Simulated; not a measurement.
Data:

```yaml
crystal:
  lattice:
    - [0.00000, 2.81898, 2.81898]
    - [2.81898, 0.00000, 2.81898]
    - [2.81898, 2.81898, 0.00000]
  atoms:
    - { symbol: Cd, position: [0.00000, 0.00000, 0.00000] }
    - { symbol: S, position: [0.25000, 0.25000, 0.25000] }
```

The numbers are results of r2SCAN with spin-orbit coupling, rigid bands (plane waves, PAW), not measurements. Condition of this run: hydrostatic pressure 10 GPa (the target of the relaxation). Cell: cell and atoms relaxed with r2SCAN, then loaded as said.

Q: What conductivity effective mass do dilute electrons have at 300 K?

A: 0.179 mₑ.

Q: What conductivity effective mass do dilute holes have at 300 K?

A: 0.81 mₑ.

Q: And the band gap?

A: 1.81 eV at this level; semilocal functionals usually fall short of the measured gap.

Rigid bands, one relaxation time for all states, no polarons.

The cell is zinc-blende CdS (space group F-43m), a metastable form at room temperature and pressure, where wurtzite (space group No. 186) is the stable one. At 10 GPa real CdS takes the rock-salt structure, so the loaded zinc-blende cell is hypothetical.
